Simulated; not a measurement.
Response to strain in WSi2

Consider WSi₂ (space group I4/mmm, No. 139; relaxed with 0.1 eV smearing).

```xyz
3
Lattice="-1.6145 1.6145 3.9349 1.6145 -1.6145 3.9349 1.6145 1.6145 -3.9349" Properties=species:S:1:pos:R:3 pbc="T T T"
Si     0.0000     0.0000     5.2372
Si     0.0000     0.0000     2.6326
W      0.0000     0.0000     0.0000
```

Cartesian axes are those of the cell as printed.

Strains are applied to the cell and any free atomic positions relax.

Method: PBE (plane waves to 420 eV, PAW, no spin-orbit coupling).

Candidates:
(a) tensor shear ε_xz = +0.57 %
(b) tensor shear ε_xz = +0.29 %
(c) tensor shear ε_xz = +0.86 %
(d) tensor shear ε_xz = +1.14 %

Notes on the quantities. energy relative to the base: free energy F.

Question: Order them by energy relative to the base, highest first.

Answer: (d) tensor shear ε_xz = +1.14 % (+4.4 meV/atom), (c) tensor shear ε_xz = +0.86 % (+2.5 meV/atom), (a) tensor shear ε_xz = +0.57 % (+1.1 meV/atom), (b) tensor shear ε_xz = +0.29 % (+0.3 meV/atom)

No phonon test of stability was made. All final runs are without spin polarisation.

The program is a quantum-chemistry and plane-wave code.
